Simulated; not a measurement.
Given:

```xyz
1
Lattice="-1.6510 1.6351 1.6351 1.6351 -1.6510 1.6351 1.6351 1.6351 -1.6510" Properties=species:S:1:pos:R:3 pbc="T T T"
Nb     0.0000     0.0000     0.0000
```

Computed with PBEsol, rigid bands (plane waves, PAW, scalar-relativistic). Condition of this run: uniaxial stress along [111] of 1 GPa (compression positive) (the target of the relaxation). Geometry: cell and atoms relaxed with PBEsol, then loaded as said.

For narrow interconnects the product ρ₀λ of bulk resistivity and mean free path ranks metals, the lower the better. What is it here?

3.8 ×10⁻¹⁶ Ω·m².

And the Drude plasma energy and the root-mean-square Fermi velocity at 300 K?

9.4 eV; 6.4e5 m/s.

A metal at this level (no band gap); rigid bands, thermally averaged at 300 K, both spins. Spin-orbit coupling is left out. τ is one relaxation time for all states; the product of resistivity and mean free path takes one path for all states instead.
